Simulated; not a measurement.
Evanescent states of MgAl₂O₄ (Fd-3m, spinel, 14 atoms a cell, 9.4 Å³ an atom) along the normal of (110)

These are r2SCAN (plane waves, PAW) values and carry that method's errors.

The gap is the functional's own. No spin-orbit coupling. Mid-gap values are those at the computed energy nearest the middle.

Energies count from the valence-band top; κ is the least over a 6×4 mesh across the current.

```json
[
 {"E (eV)": "0.14", "κ (1/Å)": "0.133", "where": "Γ"},
 {"E (eV)": "0.42", "κ (1/Å)": "0.212", "where": "Γ"},
 {"E (eV)": "0.70", "κ (1/Å)": "0.261", "where": "Γ"},
 {"E (eV)": "0.98", "κ (1/Å)": "0.296", "where": "Γ"},
 {"E (eV)": "1.26", "κ (1/Å)": "0.323", "where": "Γ"},
 {"E (eV)": "1.54", "κ (1/Å)": "0.343", "where": "Γ"},
 {"E (eV)": "1.82", "κ (1/Å)": "0.359", "where": "Γ"},
 {"E (eV)": "2.10", "κ (1/Å)": "0.372", "where": "Γ"},
 {"E (eV)": "2.38", "κ (1/Å)": "0.380", "where": "Γ"},
 {"E (eV)": "2.66", "κ (1/Å)": "0.386", "where": "Γ"},
 {"E (eV)": "2.94", "κ (1/Å)": "0.389", "where": "Γ"},
 {"E (eV)": "3.22", "κ (1/Å)": "0.388", "where": "Γ"},
 {"E (eV)": "3.50", "κ (1/Å)": "0.385", "where": "Γ"},
 {"E (eV)": "3.78", "κ (1/Å)": "0.379", "where": "Γ"},
 {"E (eV)": "4.06", "κ (1/Å)": "0.370", "where": "Γ"},
 {"E (eV)": "4.34", "κ (1/Å)": "0.357", "where": "Γ"},
 {"E (eV)": "4.62", "κ (1/Å)": "0.340", "where": "Γ"},
 {"E (eV)": "4.90", "κ (1/Å)": "0.319", "where": "Γ"},
 {"E (eV)": "5.18", "κ (1/Å)": "0.291", "where": "Γ"},
 {"E (eV)": "5.46", "κ (1/Å)": "0.256", "where": "Γ"},
 {"E (eV)": "5.74", "κ (1/Å)": "0.208", "where": "Γ"},
 {"E (eV)": "6.02", "κ (1/Å)": "0.135", "where": "Γ"}
]
```

**Question.** How thick must the barrier be to attenuate the transmission by 10^8 when the electrodes' Fermi level lies at 5.46 eV, and what attenuation does that film give at 1.26 eV?

**Answer.** d = 8 ln 10 / (2 × 0.256) = 36.0 Å. At 1.26 eV it gives 8 × 0.323/0.256 = 10.1 decades.
